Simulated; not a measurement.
The parent structure is InAs in the zinc blende structure (space group F-43m, No. 216; a = 6.1867 Å). Axes: x, y, z lie along the cube axes.

Level of theory: plane-wave PAW DFT at the PBE level (unnamed code 420 eV), without spin-orbit coupling.

Before the change:

The pressure comes out as 0.0 GPa and the volume per atom is 29.60 Å³.

One thing is altered: biaxial strain +1.67 %, plane normal [001], relaxed out of plane (Cartesian); in-plane vectors clamped, the third vector and the atoms free.

Problem. How does this affect the pressure, energy relative to the base and volume per atom?

Solution. The pressure (mean of the normal stresses, compression positive) goes from zero to -0.7 GPa; the energy goes up by 3.4 meV/atom; the volume per atom rises by 0.45 Å³ to 30.05 Å³.

No phonon test of stability was made. All final runs are without spin polarisation.
